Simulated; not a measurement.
Input and output of a self-consistent single point for FeNi (R3m, 2 atoms in the cell) (unnamed code).

Level of theory: PBEsol, default PAW files made with PBE (plane waves; the unnamed code).

```yaml
crystal:
  lattice:
    - [1.25164, 0.72264, 4.11099]
    - [-1.25164, 0.72264, 4.11099]
    - [0.00000, -1.44527, 4.11099]
  atoms:
    - { symbol: Fe, position: [0.00405, 0.00405, 0.00405], spin: 4.0 }
    - { symbol: Ni, position: [0.50000, 0.50000, 0.50000], spin: 2.0 }
```
(The spins are starting values, not results.)

Reference input (self-consistent single point, DFT, PBEsol, plane waves, default PAW files made with PBE): basis.ecutwfc = 420 eV; kpoints.mp_grid.grid = 13 13 13; hamiltonian.xc = pbesol; hamiltonian.pseudopotentials = {kind: paw} (the program's default PAW files); magnetization.spin_polarized = true; scf.occupations.method = fermi_dirac; scf.occupations.width = 0.1 eV. This run's input differs from it in these lines:

Unnamed-code input:
```diff
@@ -12,3 +12,3 @@
 kpoints:
-  mp_grid: { grid: [13, 13, 13] }
+  mp_grid: { grid: [21, 21, 21] }
 hamiltonian:
@@ -19,3 +19,3 @@
 scf:
-  occupations: { method: fermi_dirac, width: 0.1 eV }
+  occupations: { method: cold, width: 0.3 eV }
 output:
```

Log, with long lists cut:

```
SCF iter   1: F=—  HF=-10253.930147 eV  |F-HF|=—  |Δ(HF+E_count)|=         —  Δρ=2.06e-1 (↑2.06e-1 ↓9.30e-2)  dr2=2.62e0  dr2_m=4.27e0  M=3.232 μB ∫|m|=3.345 μB  β_m=0.30  ethr=3.10e-3  ⟨swp⟩=4.0  Hψ=150832  notcnv=0
Mixer restart at iter 1: flushing history
all-band conjugate gradients solve this SCF's bands
preconditioner: auto → none
   [... lines left out ...]
SCF iter  17: F=—  HF=-10253.756254 eV  |F-HF|=—  |Δ(HF+E_count)|=   9.75e-8  S|Δr|=    0.00e0  Δρ=6.28e-5 (↑2.48e-5 ↓6.28e-5)  dr2=1.21e-6  dr2_m=9.20e-8  M=3.267 μB ∫|m|=3.479 μB  β_m=0.67  ethr=1.10e-8  ⟨swp⟩=1.4  Hψ=42731  notcnv=0  defer=1781
SCF iter  18: F=-10253.756253 eV  HF=-10253.756254 eV  |F-HF|=2.34e-8  |Δ(HF+E_count)|=   1.05e-7  S|Δr|=    0.00e0  Δρ=7.47e-6 (↑5.02e-6 ↓7.47e-6)  dr2=3.00e-8  dr2_m=4.52e-9  M=3.267 μB ∫|m|=3.479 μB  ethr=2.94e-10  ⟨swp⟩=6.8  Hψ=179887  notcnv=0
SCF 1 converged in 18 iterations: F = -10253.756253 eV  dr2 = 3.00e-8
Stability not checked (fill_not_monotonic)
Magnetization: 3.2673 μB (18.6336 up, 15.3664 down)
Absolute magnetization: 3.4800 μB (∫|ρ↑−ρ↓|, with the PAW one-centre terms)
Spin contamination: 0.0572 ħ² per cell (⟨S²⟩ above its minimum at these occupations)
Per-site moments (μB) at R_I (Å): [(2.5390393364231656, 1.019703031696315), (0.7864686259895614, 1.019703031696315)]
Free energy (F): -10253.756253 eV
Internal energy: -10253.798267 eV  (E = F + TS)
E sigma→0 (E₀):  -10253.770258 eV
Entropy (-TS):   0.042014 eV (21.007 meV/atom)
Fermi energy:    18.235219 eV
   [... lines left out ...]
  atom   2  Ni    -0.00000000     0.00000002     0.39972084
--- Stress (GPa, compression-positive) ---
       -6.288300       0.000000      -0.000000
        0.000000      -6.288300       0.000000
       -0.000000       0.000000      -5.671698
  P = ⅓ Tr σ = -6.0828 GPa (-60.828 kbar)
  The stress holds the Pulay correction. Without it, at fixed plane waves, as pw.x and ABINIT print it: P = -6.1642 GPa
```

The run converged in 18 iterations. Against the reference run the free energy goes up by 22.2 meV/atom. That comes almost wholly from the change of smearing: extrapolated to zero width, the energies nearly agree (-10253.769 eV in the reference run, -10253.770 eV here). The pressure goes from -6.20 to -6.08 GPa, the largest force moves little (0.395 to 0.400 eV/Å) and the size of the net moment goes from 1.59 to 1.63 μB/atom.

The starting cell comes from a database of computed structures (which also holds hypothetical and non-ambient phases and stackings), without a prior relaxation at this level. Its lattice was rescaled by up to half a per cent. One atom was moved a little off its site on purpose. The magnetic order is the one reached from the typed start; others were not searched systematically. With a pressure of about -6 GPa the cell is away from its equilibrium volume at this level. The unnamed code's pressure includes its estimate of the finite-basis (Pulay) stress.

Cost on one core of a shared machine: roughly 3 min.
